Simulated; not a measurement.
Mg2Ge: response to strain

Base system: Mg2Ge in the anti-fluorite structure (space group Fm-3m, No. 225).

```
Mg2Ge
1.0
    0.00000     3.21062     3.21062
    3.21062     0.00000     3.21062
    3.21062     3.21062     0.00000
Mg Ge
2 1
Direct
  0.25000   0.25000   0.25000
  0.75000   0.75000   0.75000
  0.00000   0.00000   0.00000
```

Cartesian axes are those of the cell as printed.

Strains are applied to the cell and any free atomic positions relax.

Level of theory: plane-wave PAW DFT at the PBE level (unnamed code 420 eV), no SOC.

Notes on the quantities. energy relative to the base: free energy F.

| change | band gap | energy relative to the base | volume per atom |
|---|---|---|---|
| base | 0.17 eV | 0 meV/atom | 22.06 Å³ |
| uniaxial strain ε_zz = −3.00 % | zero | +6.9 meV/atom | 21.40 Å³ |
| uniaxial strain ε_zz = −2.50 % | zero | +4.8 meV/atom | 21.51 Å³ |
| uniaxial strain ε_zz = −2.00 % | zero | +3.0 meV/atom | 21.62 Å³ |
| uniaxial strain ε_zz = −1.50 % | 0.07 eV | +1.7 meV/atom | 21.73 Å³ |
| uniaxial strain ε_zz = −1.00 % | 0.10 eV | +0.7 meV/atom | 21.84 Å³ |
| uniaxial strain ε_zz = +1.00 % | 0.15 eV | +0.7 meV/atom | 22.28 Å³ |
| uniaxial strain ε_zz = +2.00 % | 0.13 eV | +2.9 meV/atom | 22.50 Å³ |
| uniaxial strain ε_zz = +2.50 % | 0.12 eV | +4.4 meV/atom | 22.62 Å³ |
| uniaxial strain ε_zz = +3.00 % | 0.11 eV | +6.4 meV/atom | 22.73 Å³ |

The mesh was chosen for an insulator and is coarse for the gapless case. Stability against distortions was not tested. The final runs are not spin-polarised. Gaps under 0.05 eV, about the width of the smearing, are given as zero. The zero or small gap of Mg2Ge can change with the level of theory.
